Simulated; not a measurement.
Starting structure for O on the 1x1 (10-10) surface of wurtzite ZnO (cut with top plane O + Zn), one in a 2x1 cell, started at the site 'hollow O'.

Host crystal: wurtzite ZnO, with a band gap (PBE, scalar-relativistic without spin-orbit coupling).

```yaml
crystal:
  lattice:
    - [6.55898, 0.00000, 0.00000]
    - [0.00000, 5.29379, 0.00000]
    - [0.00000, 0.00000, 28.50000]
  atoms:
    - { symbol: O, position: [0.25000, 0.37743, 0.33452] }
    - { symbol: O, position: [0.75000, 0.37743, 0.33452] }
    - { symbol: Zn, position: [0.25000, 0.03125, 0.34633] }
    - { symbol: Zn, position: [0.75000, 0.03125, 0.34633] }
    - { symbol: O, position: [0.00000, 0.87215, 0.36753] }
    - { symbol: O, position: [0.50000, 0.87215, 0.36753] }
    - { symbol: Zn, position: [0.00000, 0.49479, 0.36289] }
    - { symbol: Zn, position: [0.50000, 0.49479, 0.36289] }
    - { symbol: O, position: [0.00000, 0.37176, 0.43285] }
    - { symbol: O, position: [0.50000, 0.37176, 0.43285] }
    - { symbol: Zn, position: [0.00000, 0.99599, 0.43628] }
    - { symbol: Zn, position: [0.50000, 0.99599, 0.43628] }
    - { symbol: O, position: [0.25000, 0.87015, 0.46746] }
    - { symbol: O, position: [0.75000, 0.87015, 0.46746] }
    - { symbol: Zn, position: [0.25000, 0.49048, 0.46515] }
    - { symbol: Zn, position: [0.75000, 0.49048, 0.46515] }
    - { symbol: O, position: [0.25000, 0.37015, 0.53254] }
    - { symbol: O, position: [0.75000, 0.37015, 0.53254] }
    - { symbol: Zn, position: [0.25000, 0.99048, 0.53485] }
    - { symbol: Zn, position: [0.75000, 0.99048, 0.53485] }
    - { symbol: O, position: [0.00000, 0.87176, 0.56715] }
    - { symbol: O, position: [0.50000, 0.87176, 0.56715] }
    - { symbol: Zn, position: [0.00000, 0.49599, 0.56372] }
    - { symbol: Zn, position: [0.50000, 0.49599, 0.56372] }
    - { symbol: O, position: [0.00000, 0.37215, 0.63247] }
    - { symbol: O, position: [0.50000, 0.37215, 0.63247] }
    - { symbol: Zn, position: [0.00000, 0.99479, 0.63711] }
    - { symbol: Zn, position: [0.50000, 0.99479, 0.63711] }
    - { symbol: O, position: [0.25000, 0.87743, 0.66548] }
    - { symbol: O, position: [0.75000, 0.87743, 0.66548] }
    - { symbol: Zn, position: [0.25000, 0.53125, 0.65367] }
    - { symbol: Zn, position: [0.75000, 0.53125, 0.65367] }
    - { symbol: O, position: [0.12500, 0.76302, 0.69706] }
```

Computed with PBE (plane waves to 420 eV, PAW).

Model: 33-atom slab, 9.4 Å thick at the start under the adsorbate (thin: gaps and levels are the slab's own), 3x4x1 mesh, Fermi-Dirac 0.01 eV, dipole correction, 16 atoms held, the rest relaxed; no symmetry held; spin-polarised, no spin-orbit, no U, no dispersion correction. Held atoms (counted from 1): 1, 2, 3, 4, 5, 6, 7, 8, 9, 10, 11, 12, 13, 14, 15, 16.

Problem. Which atoms move most when this structure relaxes, how far, and what energy is gained?

Solution. the energy falls by 1.83 eV; the adsorbate paired with a surface O atom. The run ends with a moment of 0.0 μB a cell. At the end it is bonded to O + Zn. In PBE it is, or lies within 0.03 eV of, the lowest of the starts that converged. Moves over a fifth of the largest (Å, atoms counted from 1):

| atom | Δx | Δy | Δz |
|---|---|---|---|
| O33 | 0.82 | -0.06 | 0.21 |
| Zn31 | 0.00 | -0.40 | 0.39 |
| O29 | 0.00 | 0.42 | 0.06 |

Path of the relaxation:

```json
[
 {"step": "1", "E − E_final (eV)": "1.835"},
 {"step": "2", "E − E_final (eV)": "0.989"},
 {"step": "3", "E − E_final (eV)": "0.432"},
 {"step": "4", "E − E_final (eV)": "0.222"},
 {"step": "6", "E − E_final (eV)": "0.063"},
 {"step": "7", "E − E_final (eV)": "0.006"},
 {"step": "8", "E − E_final (eV)": "0.001"},
 {"step": "9", "E − E_final (eV)": "0.000"}
]
```
